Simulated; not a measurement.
The starting structures come from a database of crystals and need not be the phases stable at ambient conditions.

 Where the default PAW files enter, the runs use the earlier of the program's two default sets.

# Evanescent states of Ca2H6Ru (Fm-3m, not sure to be the ambient phase, 9 atoms a cell, 10.3 Å³ an atom, -2 GPa at this level) along the normal of (110)

Level of theory: PBEsol (plane waves, PAW).

No gap correction and no spin-orbit coupling.

Energies count from the valence-band top; κ is the least over a 6×4 mesh across the current.

```tsv
E (eV)	κ (1/Å)	where
0.06	0.286	Γ
0.18	0.376	Γ
0.30	0.414	off Γ
0.42	0.404	off Γ
0.54	0.395	Γ
0.66	?	Γ
0.78	?	Γ
0.90	?	Γ
1.02	?	Γ
1.14	?	Γ
1.26	?	Γ
1.38	?	Γ
1.50	?	Γ
1.62	?	Γ
1.74	?	Γ
1.86	0.255	Γ
1.98	0.228	Γ
2.10	0.194	Γ
2.22	0.144	Γ
2.34	0.038	Γ and off Γ alike
```

Q: Some entries are withheld; supply them.

A: 
- 0.66, κ (1/Å): 0.386
- 0.78, κ (1/Å): 0.377
- 0.90, κ (1/Å): 0.368
- 1.02, κ (1/Å): 0.358
- 1.14, κ (1/Å): 0.348
- 1.26, κ (1/Å): 0.337
- 1.38, κ (1/Å): 0.325
- 1.50, κ (1/Å): 0.311
- 1.62, κ (1/Å): 0.295
- 1.74, κ (1/Å): 0.277
